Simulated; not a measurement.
Take NaCl in the rock salt structure (space group Fm-3m, No. 225) as the base.

```yaml
crystal:
  lattice:
    - [0.00000, 2.84777, 2.84777]
    - [2.84777, 0.00000, 2.84777]
    - [2.84777, 2.84777, 0.00000]
  atoms:
    - { symbol: Na, position: [0.00000, 0.00000, 0.00000] }
    - { symbol: Cl, position: [0.50000, 0.50000, 0.50000] }
```

Cartesian axes are those of the cell as printed.

Level of theory: PBE/PAW, scalar-relativistic without spin-orbit coupling.

Before the change:

- Volume per atom = 23.09 Å³
- Electron mass = 0.40 mₑ (at Γ)
- Pressure = 0.00 GPa

It is then changed as follows: biaxial strain −2.50 %, plane normal [111], relaxed out of plane (Cartesian); in-plane vectors clamped, the third vector and the atoms free.

What does the calculation give for the volume per atom after the change?

The volume per atom shrinks by 0.718 Å³ to 22.38 Å³.

Estimate the effect on the electron mass.

The electron mass changes from 0.40 mₑ (at Γ) to 0.39 mₑ out of plane, 0.41 mₑ in plane (at Γ).

What does the calculation give for the pressure after the change?

The pressure (mean of the normal stresses, compression positive) goes from zero to 0.80 GPa.

What does the calculation give for the energy relative to the base after the change?

The energy rises by 4.2 meV/atom.

The levels and masses belong to the bands next to the band gap. Effective masses come from finite differences of ±0.01 Å⁻¹. Whether these cells are dynamically stable was not tested.
